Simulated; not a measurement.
A periodic cell of Ti (hcp) whose third vector is tilted, so that it holds one planar fault; atoms relaxed along the normal.

```
CELL_PARAMETERS angstrom
      2.93946     0.00000     0.00000
      0.00000     4.65503     0.00000
      1.71469     0.00000    15.27388
ATOMIC_POSITIONS crystal
  Ti 0.47015 0.00000 0.05118
  Ti 0.94652 0.50000 0.94882
  Ti 0.48772 0.00000 0.87820
  Ti 0.92895 0.50000 0.12180
  Ti 0.27401 0.00000 0.38742
  Ti 0.33523 0.50000 0.28247
  Ti 0.87130 0.00000 0.22063
  Ti 0.73951 0.50000 0.44655
  Ti 0.08144 0.00000 0.71753
  Ti 0.14266 0.50000 0.61258
  Ti 0.67716 0.00000 0.55345
  Ti 0.54537 0.50000 0.77937
```

k-points: Γ-centred 14×9×3 mesh; occupations: Fermi-Dirac, 0.10 eV; spin polarisation not allowed. Scalar-relativistic, no spin-orbit coupling.

By how much is the crystal slipped, and what fault energy does the program with PBE give against the unslipped cell?

On the prismatic {10-10} plane the upper crystal moved by 7/12 of 1/3<11-20>, a shift of (1.71, 0.00) Å; the fault energy is 283 mJ/m² at the held height of the stack.
